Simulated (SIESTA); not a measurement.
Convergence study of shifted k-point meshes for CdSe (R3m, 2 atoms in the cell)

```
CdSe
1.0
    0.00000     3.04013     3.04013
    3.04013     0.00000     3.04013
    3.04013     3.04013     0.00000
Cd Se
1 1
Direct
  0.00475   0.00475   0.00475
  0.25000   0.25000   0.25000
```

Level of theory: LDA PW92, numerical atomic orbitals DZP, PseudoDojo LDA standard norm-conserving potentials (rewritten from UPF to PSML) run with SIESTA 5.4.2.

Base settings: XC.functional = LDA; XC.authors = PW92; potentials = PseudoDojo LDA standard; PAO.BasisSize = DZP; PAO.EnergyShift = 0.005 Ry; MeshCutoff = 400 Ry; kgrid.MonkhorstPack = 6 6 6; OccupationFunction = FD; ElectronicTemperature = 0.01 eV; MaxSCFIterations = 150.

Shifted meshes do not hold Γ, so a gap read on them misses any band edge there.

Only quantities that move along the ladder and can be compared are tabulated.

Core times come from one kind of shared machine, to one figure; runs under 30 s give none.

The starting cell has typed, rounded lattice constants, without a prior relaxation at this level. Its lattice was rescaled by up to half a per cent. One atom was moved a little off its site on purpose. Values carry the incompleteness of an atom-centred basis.

Steps (kgrid.MonkhorstPack): 2 2 2 shifted by 0.5 0.5 0.5; 3 3 3 shifted by 0.5 0.5 0.5; 4 4 4 shifted by 0.5 0.5 0.5; 5 5 5 shifted by 0.5 0.5 0.5; 6 6 6 shifted by 0.5 0.5 0.5; 7 7 7 shifted by 0.5 0.5 0.5; 8 8 8 shifted by 0.5 0.5 0.5; 9 9 9 shifted by 0.5 0.5 0.5; 10 10 10 shifted by 0.5 0.5 0.5; 11 11 11 shifted by 0.5 0.5 0.5; 12 12 12 shifted by 0.5 0.5 0.5; 13 13 13 shifted by 0.5 0.5 0.5; 15 15 15 shifted by 0.5 0.5 0.5; 17 17 17 shifted by 0.5 0.5 0.5; 18 18 18 shifted by 0.5 0.5 0.5; 20 20 20 shifted by 0.5 0.5 0.5.

Q: What is the coarsest kgrid.MonkhorstPack that holds the forces within 0.02 eV/Å of the last step, with all finer ones?

A: 5 5 5 shifted by 0.5 0.5 0.5; the step before is off by 0.022 eV/Å.

Q: What is the coarsest kgrid.MonkhorstPack that holds the pressure within 0.05 GPa of the last step, with all finer ones?

A: 3 3 3 shifted by 0.5 0.5 0.5; the step before is off by 0.12 GPa.

Q: What is the coarsest kgrid.MonkhorstPack that holds the free energy within 2 meV/atom of the last step, with all finer ones?

A: 3 3 3 shifted by 0.5 0.5 0.5; the step before is off by 13 meV/atom.

```tsv
kgrid.MonkhorstPack	free energy less the last step's (meV/atom)	pressure (GPa)	largest difference of a force vector from the last step's (eV/Å)	gap on the mesh (eV)	core time / last (rough)
2 2 2 shifted by 0.5 0.5 0.5	12.88	-1.43	0.474	2.770	–
3 3 3 shifted by 0.5 0.5 0.5	-0.78	-1.56	0.095	2.182	–
4 4 4 shifted by 0.5 0.5 0.5	-0.44	-1.56	0.022	1.766	–
5 5 5 shifted by 0.5 0.5 0.5	-0.14	-1.55	0.005	1.494	–
6 6 6 shifted by 0.5 0.5 0.5	-0.04	-1.55	0.001	1.308	–
7 7 7 shifted by 0.5 0.5 0.5	-0.01	-1.55	0.000	1.176	–
8 8 8 shifted by 0.5 0.5 0.5	0.00	-1.55	0.000	1.077	–
9 9 9 shifted by 0.5 0.5 0.5	0.00	-1.55	0.000	1.002	–
10 10 10 shifted by 0.5 0.5 0.5	0.00	-1.55	0.000	0.943	0.3
11 11 11 shifted by 0.5 0.5 0.5	0.00	-1.55	0.000	0.895	0.3
12 12 12 shifted by 0.5 0.5 0.5	0.00	-1.55	0.000	0.857	0.3
13 13 13 shifted by 0.5 0.5 0.5	0.00	-1.55	0.000	0.825	0.4
15 15 15 shifted by 0.5 0.5 0.5	0.00	-1.55	0.000	0.776	0.3
17 17 17 shifted by 0.5 0.5 0.5	0.00	-1.55	0.000	0.741	0.6
18 18 18 shifted by 0.5 0.5 0.5	0.00	-1.55	0.000	0.726	0.6
20 20 20 shifted by 0.5 0.5 0.5	0.00	-1.55	0.000	0.703	1
```
